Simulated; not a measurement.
A 65-atom cell of Ge vacancy + F interstitial + F interstitial in germanium, charge 0, off equilibrium (a step of a relaxation). Calculation: PBE, PAW (plane waves to 420 eV). 2×2×2 shifted k-points, no spin polarisation. The relaxation began from host sites, with small random moves. Other starts of this defect can end lower.

```
65
Lattice="11.520 0.000 0.000 0.000 11.520 0.000 0.000 0.000 11.520" Properties=species:S:1:pos:R:3 pbc="T T T"
Ge    -0.007     2.983     2.979
Ge     1.656     1.686     1.699
Ge     1.453     4.366     4.362
Ge     2.958    -0.011     2.953
Ge     2.947     2.941    -0.010
Ge     4.363     1.446     4.363
Ge     4.359     4.359     1.445
Ge     0.007     0.001     5.762
Ge    -0.028     2.810     8.712
Ge     1.432     1.446     7.209
Ge     1.432     4.309    10.078
Ge     2.955     0.012     8.567
Ge     2.882     2.885     5.772
Ge     4.335     1.430    10.088
Ge     4.329     4.316     7.204
Ge     0.011     5.761    -0.002
Ge    -0.015     8.707     2.813
Ge     1.437     7.210     1.437
Ge     1.434    10.079     4.316
Ge     2.883     5.775     2.880
Ge     2.951     8.581     0.007
Ge     4.329     7.202     4.314
Ge     4.337    10.089     1.431
Ge     0.003     5.763     5.761
Ge     0.002     8.542     8.536
Ge     1.456     7.153     7.156
Ge     1.654     9.839     9.832
Ge     2.884     5.746     8.640
Ge     2.885     8.638     5.747
Ge     4.360     7.164    10.075
Ge     4.363    10.075     7.160
Ge     5.787     0.002     0.000
Ge     5.766     2.889     2.887
Ge     7.204     1.458     1.447
Ge     7.214     4.324     4.323
Ge     8.650     0.010     2.867
Ge     8.659     2.862    -0.011
Ge    10.085     1.439     4.327
Ge    10.082     4.324     1.432
Ge     5.808     0.002     5.761
Ge     5.769     2.874     8.646
Ge     7.217     1.442     7.217
Ge     7.214     4.306    10.080
Ge     8.664     0.013     8.664
Ge     8.650     2.878     5.770
Ge    10.094     1.318    10.209
Ge    10.090     4.302     7.225
Ge     5.806     5.763    -0.001
Ge     5.769     8.646     2.873
Ge     7.217     7.216     1.438
Ge     7.213    10.080     4.306
Ge     8.652     5.768     2.873
Ge     8.660     8.664    -0.002
Ge    10.087     7.222     4.299
Ge    10.070    10.180     1.348
Ge     5.772     5.761     5.760
Ge     5.769     8.634     8.633
Ge     7.215     7.199     7.197
Ge     7.206    10.072    10.064
Ge     8.650     5.755     8.647
Ge     8.650     8.648     5.751
Ge    10.090     7.200    10.083
Ge    10.082    10.086     7.199
F      0.385     0.769     0.859
F      0.392    -0.793    -0.867
```

### Question
Which atoms (counted from 1) feel the largest forces, and how much energy is released by the end of this relaxation?

### Answer

```
atom     Fx     Fy     Fz  size (eV/Å)
----  -----  -----  -----  -----------
F65   -0.96   0.52   0.50         1.21
Ge27   0.73  -0.65  -0.69         1.20
F64   -0.52  -0.22  -0.16         0.59
Ge2    0.30   0.34   0.35         0.58
```
Relaxation lowers the energy by 0.17 eV.
